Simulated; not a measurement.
A self-consistent single point of Os3W (P6_3/mmc, 8 atoms in the cell) with the unnamed code.

Method: LDA (PW92), PAW files made with PBE (plane waves; the unnamed code).

```
CELL_PARAMETERS angstrom
      5.52853     0.00000     0.00000
     -2.76426     4.78785     0.00000
      0.00000     0.00000     4.39709
ATOMIC_POSITIONS crystal
  Os 0.16637 0.33274 0.25000
  Os 0.83363 0.66726 0.75000
  Os 0.83363 0.16637 0.75000
  Os 0.16637 0.83363 0.25000
  Os 0.66726 0.83363 0.25000
  Os 0.33274 0.16637 0.75000
  W  0.33333 0.66667 0.75000
  W  0.66667 0.33333 0.25000
```

Reference input (self-consistent single point, DFT, PBEsol, plane waves, PAW files made with PBE): kpoints.mp_grid.grid = 4 4 5; hamiltonian.xc = pbesol; hamiltonian.pseudopotentials = {kind: paw} (the program's default PAW files); scf.occupations.method = fermi_dirac; scf.occupations.width = 0.1 eV. This run's input differs from it in these lines:

Unnamed-code input:
```diff
@@ -17,3 +17,3 @@
 hamiltonian:
-  xc: pbesol
+  xc: lda
   pseudopotentials: { paw: { folder: ./paw }, kind: paw }
```

The program printed (abridged):

```
SCF iter   1: F=—  HF=-86980.706370 eV  |F-HF|=—  |Δ(HF+E_count)|=         —  Δρ=6.30e-2  dr2=5.18e0  ethr=3.10e-3  ⟨swp⟩=5.1  Hψ=2816  notcnv=0
all-band conjugate gradients solve this SCF's bands
preconditioner: auto → Kerker (q_TF=auto, 2.757 Å⁻¹)
SCF iter   2: F=—  HF=-86979.487927 eV  |F-HF|=—  |Δ(HF+E_count)|=    1.22e0  Δρ=3.59e-2  dr2=1.75e0  ethr=3.10e-3  ⟨swp⟩=2.0  Hψ=1159  notcnv=0  defer=20
   [... lines left out ...]
SCF iter   4: F=—  HF=-86978.955096 eV  |F-HF|=—  |Δ(HF+E_count)|=   3.22e-4  Δρ=6.20e-4  dr2=2.77e-4  ethr=3.33e-6  ⟨swp⟩=2.3  Hψ=1720  notcnv=0  defer=11
SCF iter   5: F=—  HF=-86978.955049 eV  |F-HF|=—  |Δ(HF+E_count)|=   4.64e-5  Δρ=8.83e-5  dr2=4.58e-6  ethr=2.24e-7  ⟨swp⟩=2.0  Hψ=1224  notcnv=0  defer=11
SCF iter   6: F=—  HF=-86978.955046 eV  |F-HF|=—  |Δ(HF+E_count)|=   3.40e-6  Δρ=1.28e-5  dr2=2.00e-7  ethr=3.69e-9  ⟨swp⟩=2.0  Hψ=1557  notcnv=0  defer=11
SCF iter   7: F=-86978.955046 eV  HF=-86978.955046 eV  |F-HF|=4.29e-9  |Δ(HF+E_count)|=   5.24e-8  Δρ=1.90e-6  dr2=5.78e-9  ethr=8.06e-11  ⟨swp⟩=7.3  Hψ=3029  notcnv=0
SCF 1 converged in 7 iterations: F = -86978.955046 eV  dr2 = 5.78e-9
Free energy (F): -86978.955046 eV
Internal energy: -86978.735670 eV  (E = F + TS)
E sigma→0 (E₀):  -86978.845358 eV
Entropy (-TS):   -0.219376 eV (-27.422 meV/atom)
Fermi energy:    24.071313 eV
--- Forces (eV/Å), atoms counted from 1 ---
  atom   1  Os    -0.00000000     0.03433647    -0.00000000
  atom   2  Os    -0.00000000    -0.03433647     0.00000000
  atom   3  Os    -0.02973625     0.01716823    -0.00000000
  atom   4  Os     0.02973625    -0.01716823     0.00000000
  atom   5  Os    -0.02973625    -0.01716823     0.00000000
  atom   6  Os     0.02973625     0.01716823    -0.00000000
  atom   7  W     -0.00000000     0.00000000    -0.00000000
  atom   8  W     -0.00000000    -0.00000000     0.00000000
--- Stress (GPa, compression-positive) ---
      -10.703446       0.000000       0.000000
        0.000000     -10.703446       0.000000
        0.000000       0.000000     -13.869865
  P = ⅓ Tr σ = -11.7589 GPa (-117.589 kbar)
  The stress holds the Pulay correction. Without it, at fixed plane waves, as pw.x and ABINIT print it: P = -11.8361 GPa
```

The run converged in 7 iterations. Against the reference run the pressure goes from -5.93 to -11.76 GPa and the largest force goes from 0.029 to 0.034 eV/Å.

The starting cell comes from a database of computed structures (which also holds hypothetical and non-ambient phases and stackings), without a prior relaxation at this level. Spin polarisation is off. With a pressure of about -12 GPa the cell is away from its equilibrium volume at this level. The unnamed code's pressure includes its estimate of the finite-basis (Pulay) stress.
